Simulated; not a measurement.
## Worked example: self-consistent single point of VO2 (P4_2/mnm, 6 atoms in the cell) in the unnamed code

Method of the run: PBE+U, PAW files (plane waves; the unnamed code).

This input was run:

Unnamed-code input:
```yaml
crystal:
  lattice:
    - [4.560385, 0.000000, 0.000000]
    - [0.000000, 4.560385, 0.000000]
    - [0.000000, 0.000000, 3.080375]
  atoms:
    - { symbol: V, position_ang: [0.000000, 0.000000, 0.000000], spin: 2.0 }
    - { symbol: V, position_ang: [2.280193, 2.280193, 1.540188], spin: 2.0 }
    - { symbol: O, position_ang: [1.366474, 1.366474, 0.000000] }
    - { symbol: O, position_ang: [3.193911, 3.193911, 0.000000] }
    - { symbol: O, position_ang: [0.913719, 3.646666, 1.540188] }
    - { symbol: O, position_ang: [3.646666, 0.913719, 1.540188] }
basis:
  ecutwfc: 420.0
kpoints:
  mp_grid: { grid: [6, 6, 9] }
hamiltonian:
  xc: pbe
  pseudopotentials: { paw: { folder: ./paw }, kind: paw }
  hubbard:
    sites:
      - { species: V, l: d, u_eff: 3.25 }
    projectors: ortho-atomic
magnetization:
  spin_polarized: true
scf:
  occupations: { method: fermi_dirac, width: 0.1 }
output:
  forces: true
  eigenvalues: true
  stress: true
```

Log, with long lists cut:

```
WARN the atoms were moved onto the symmetric positions of the space group found under crystal.symmetry.tolerance 1.0e-5 (fractional …
WARN dft: RAYON_NUM_THREADS=1 ignored (pool sized by the plan → 1); use --threads N
Pseudopotentials: kind: paw
Pseudopotential: V, paw, valence charge 13
Pseudopotential: O, paw, valence charge 6
Crystal: 6 atoms, lattice volume = 64.063 Å³
Basis set: ecut = 420 eV, 1235 PW (Γ), exchange–correlation on 64×64×48 points (8 copies of the dense FFT grid, shifted against one another)
Bands: 33, of which v1, the nominal top of the filled ones, is band 25 counted from 1 (24 counted from 0)
Symmetry: 16 space group operations
Space group: P42/mnm (ITA 136), of the structure as read, at distance tolerance 4.0e-5 Å
Magnetic group: BNS 136.495 (UNI 1155), of the structure as read, at distance tolerance 4.0e-5 Å
k-points: 50 of 324
Initial density: superposition of atomic densities (chi_scale 0.1, normalization cell, long waves kept (reshape's long-wave potential 0.00 eV rms))
Starting moments: Σ|m| = 4 μB on 2 of 6 sites
Initial wavefunctions: pseudopotential atomic-orbital guess
Eigensolver: davidson
Functional: x = pbe(κ = 0.804, μ = 0.2195149727645171), c = pbe(β = 0.06672455060314922)
iter 1 solved again at ethr=2.56e-3 eV; its pass at ethr=3.10e-3 eV (dr2=1.28e0 eV) is discarded
SCF iter   1: F=—  HF=-8091.352925 eV  |F-HF|=—  |Δ(HF+E_count)|=         —  Δρ=5.78e-2 (↑3.54e-2 ↓5.78e-2)  dr2=1.29e0  dr2_m=1.01e0  M=2.003 μB ∫|m|=4.002 μB  β_m=0.30  ethr=2.56e-3  ⟨swp⟩=1.0  Hψ=14853  notcnv=0
all-band conjugate gradients solve this SCF's bands
preconditioner: auto → Kerker (q_TF=auto, 2.618 Å⁻¹)
spin=Collinear: Kerker preconditioning applied to the charge; magnetization (m = ρ↑ − ρ↓) channel mixes plain (no charge-response kernel on spin).
SCF iter   2: F=—  HF=-8091.717760 eV  |F-HF|=—  |Δ(HF+E_count)|=   3.65e-1  Δρ=4.18e-2 (↑2.81e-2 ↓4.18e-2)  dr2=7.47e-1  dr2_m=5.56e-1  M=2.000 μB ∫|m|=3.925 μB  β_m=0.30  ethr=2.56e-3  ⟨swp⟩=1.5  Hψ=3453  notcnv=0
SCF iter   3: F=—  HF=-8091.901490 eV  |F-HF|=—  |Δ(HF+E_count)|=   1.84e-1  Δρ=2.55e-2 (↑2.55e-2 ↓2.26e-2)  dr2=9.02e-2  dr2_m=3.17e-1  M=2.000 μB ∫|m|=3.826 μB  β_m=0.30  ethr=1.49e-3  ⟨swp⟩=2.3  Hψ=5929  notcnv=0
   [... lines left out ...]
SCF iter  14: F=—  HF=-8092.973906 eV  |F-HF|=—  |Δ(HF+E_count)|=   1.77e-4  Δρ=1.19e-4 (↑1.19e-4 ↓5.78e-5)  dr2=1.05e-5  dr2_m=1.63e-6  M=2.000 μB ∫|m|=2.635 μB  β_m=0.98  ethr=9.62e-8  ⟨swp⟩=2.0  Hψ=5643  notcnv=0  defer=83
SCF iter  15: F=—  HF=-8092.973908 eV  |F-HF|=—  |Δ(HF+E_count)|=   2.17e-6  Δρ=7.65e-5 (↑7.65e-5 ↓8.58e-6)  dr2=1.15e-6  dr2_m=9.37e-7  M=2.000 μB ∫|m|=2.635 μB  β_m=0.99  ethr=2.10e-8  ⟨swp⟩=2.5  Hψ=4582  notcnv=0  defer=83
SCF iter  16: F=—  HF=-8092.973913 eV  |F-HF|=—  |Δ(HF+E_count)|=   4.87e-6  Δρ=2.16e-5 (↑2.16e-5 ↓9.24e-6)  dr2=5.85e-7  dr2_m=2.56e-8  M=2.000 μB ∫|m|=2.632 μB  β_m=0.98  ethr=2.30e-9  ⟨swp⟩=2.0  Hψ=5734  notcnv=0  defer=83
SCF iter  17: F=-8092.973913 eV  HF=-8092.973913 eV  |F-HF|=2.05e-9  |Δ(HF+E_count)|=   6.58e-8  Δρ=2.31e-6 (↑2.31e-6 ↓9.08e-7)  dr2=5.08e-9  dr2_m=5.39e-10  M=2.000 μB ∫|m|=2.632 μB  ethr=2.00e-10  ⟨swp⟩=4.3  Hψ=11539  notcnv=0
SCF 1 converged in 17 iterations: F = -8092.973913 eV  dr2 = 5.08e-9
Crystal: 6 atoms, lattice volume = 64.063 Å³
Symmetry: 4 space group operations
k-points: 112 of 324
Initial density: read from a saved state, or passed on in memory by an earlier SCF of this step, an earlier step, the calling program or the single point that …
Starting moments: Σ|m| = 4 μB on 2 of 6 sites; this step starts from the density that it was given
Initial wavefunctions: those read from a saved state, or passed on in memory by an earlier step or the calling program
iter 1 solved again at ethr=1.01e-11 eV; its pass at ethr=2.00e-6 eV (dr2=5.07e-9 eV) is discarded
SCF iter   1: F=—  HF=-8092.973913 eV  |F-HF|=—  |Δ(HF+E_count)|=         —  Δρ=2.31e-6 (↑2.31e-6 ↓9.06e-7)  dr2=5.06e-9  dr2_m=5.40e-10  M=2.000 μB ∫|m|=2.632 μB  ethr=1.01e-11  ⟨swp⟩=1.0  Hψ=37050  notcnv=0
preconditioner: auto → Resta (q_TF=auto, 2.618 Å⁻¹)
spin=Collinear: Resta preconditioning applied to the charge; magnetization (m = ρ↑ − ρ↓) channel mixes plain (no charge-response kernel on spin).
SCF iter   2: F=—  HF=-8092.973913 eV  |F-HF|=—  |Δ(HF+E_count)|=   6.50e-7  Δρ=6.49e-5 (↑6.49e-5 ↓5.72e-5)  dr2=9.69e-6  dr2_m=4.04e-8  M=2.000 μB ∫|m|=2.633 μB  ethr=2.00e-6  ⟨swp⟩=1.0  Hψ=27643  notcnv=0
SCF iter   3: F=—  HF=-8092.973913 eV  |F-HF|=—  |Δ(HF+E_count)|=   7.50e-7  Δρ=1.62e-5 (↑1.62e-5 ↓1.08e-5)  dr2=4.38e-7  dr2_m=8.67e-9  M=2.000 μB ∫|m|=2.632 μB  ethr=2.25e-8  ⟨swp⟩=1.0  Hψ=15680  notcnv=0
SCF iter   4: F=-8092.973913 eV  HF=-8092.973913 eV  |F-HF|=6.34e-9  |Δ(HF+E_count)|=   1.02e-7  Δρ=2.03e-6 (↑2.03e-6 ↓1.26e-6)  dr2=6.94e-9  dr2_m=1.06e-10  M=2.000 μB ∫|m|=2.632 μB  ethr=2.00e-10  ⟨swp⟩=1.0  Hψ=15684  notcnv=0
an SCF along what the orbitals of the run's state read of its open shells (or to have them read …
   [... lines left out ...]
Absolute magnetization: 2.6320 μB (∫|ρ↑−ρ↓|, with the PAW one-centre terms)
Free energy (F): -8092.973913 eV
Fermi energy:    9.115451 eV
   [... lines left out ...]
      -10.843156       0.000000       0.000000
        0.000000     -10.843156       0.000000
        0.000000       0.000000     -12.010276
  P = ⅓ Tr σ = -11.2322 GPa (-112.322 kbar)
  The stress holds the Pulay correction. Without it, at fixed plane waves, as pw.x and ABINIT print it: P = -11.8269 GPa
--- Band table (eV; the first three rows and the last of 100) ---
  k-point 0 ↑: bands = ["-56.9645", "-56.9582", "-30.9204", "-30.9204", "-30.6028", "-30.5849", "-30.5675", "-30.5675", "-9.5783", "-8.1828", "-7.7972", "-7.7972", "2.1639", "2.8752", "3.9821", "4.9896", "4.9896", "6.0512", "6.0512", "6.2235", [...]
  k-point 1 ↑: bands = ["-56.9629", "-56.9570", "-30.9188", "-30.9188", "-30.6201", "-30.6032", "-30.5645", "-30.5645", "-9.4832", "-8.1580", "-7.8138", "-7.8138", "2.3299", "2.9943", "4.1052", "4.8585", "4.8585", "5.8135", "6.2738", "6.2738", [...]
  k-point 2 ↑: bands = ["-56.9589", "-56.9540", "-30.9148", "-30.9148", "-30.6632", "-30.6493", "-30.5572", "-30.5572", "-9.2222", "-8.1116", "-7.8574", "-7.8574", "2.7771", "3.3076", "4.4671", "4.7190", "4.7190", "5.0935", "5.8285", "6.6281", [...]
  k-point 49 ↓: bands = ["-55.8104", "-55.8104", "-30.3295", "-30.3295", "-29.3986", "-29.3986", "-29.0908", "-29.0908", "-8.3084", "-8.3084", "-8.1563", "-8.1563", "3.7161", "3.7161", "4.0166", "4.0166", "5.2165", "5.2165", "6.0114", "6.0114", [...]
Occupation matrices written to occupation_matrices
```

The run converged in 21 iterations.

The starting cell comes from a database of computed structures (which also holds hypothetical and non-ambient phases and stackings), without a prior relaxation at this level. Its lattice was rescaled by a random factor within 2.5 % of one. The magnetic order is the one reached from the typed start; others were not searched systematically. With U or open f shells several self-consistent states can exist. With a pressure of about -11 GPa the cell is away from its equilibrium volume at this level. The unnamed code's pressure includes its estimate of the finite-basis (Pulay) stress. Without the estimate this run gives -11.83 GPa.

These are the values that this program gave, and no reference: magnets with a U can end in a higher state.

Cost on one core of a shared machine: roughly 70 s.
